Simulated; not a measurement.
A computed series for Co: magnetic orders

The reference is Co in the hcp (Mg type) structure (space group P6_3/mmc, No. 194; ferromagnetic).

```
CELL_PARAMETERS angstrom
      2.45727     0.00000     0.00000
     -1.22864     2.12806     0.00000
      0.00000     0.00000     3.96861
ATOMIC_POSITIONS crystal
  Co 0.66667 0.33333 0.25000
  Co 0.33333 0.66667 0.75000
```

Each order is relaxed in cell and atoms; arrows give the starting signs on the magnetic atoms.

Level of theory: Kohn–Sham DFT with the PBEsol functional, run with PAW and 420 eV plane waves, no SOC.

Notes on the quantities. energy relative to the base: σ→0; to 0.01 eV only: unlike meshes or grids.

| variant | lattice parameter a | magnetic state | largest site moment | energy relative to the base |
|---|---|---|---|---|
| base | 2.457 Å | ferromagnetic | 1.64 μB | 0.00 eV/atom |
| ↑↓↓↑ start, q = (0, 1/2, 0), 4 atoms | 2.420 Å | non-magnetic | 0.00 μB | +0.17 eV/atom |
| ↑↓ start, q = (0, 0, 0), 2 atoms | 2.457 Å | ferromagnetic | 1.64 μB | 0.00 eV/atom |
| non-magnetic | 2.420 Å | – | – | +0.17 eV/atom |
| ↑↓↑↓ start, q = (0, 1/2, 1/2), 4 atoms | – | non-magnetic | 0.00 μB | +0.17 eV/atom |

Other magnetic orders, which the real material may have, were not ruled out. No phonon test of stability was made. Seeded moments were not kept for ↑↓↓↑ start, q = (0, 1/2, 0), 4 atoms, ↑↓ start, q = (0, 0, 0), 2 atoms and ↑↓↑↓ start, q = (0, 1/2, 1/2), 4 atoms. The base started in P-3m1 and relaxed to P6_3/mmc at this level. Spin-polarised in the final run: base and ↑↓ start, q = (0, 0, 0), 2 atoms; the other runs are not.
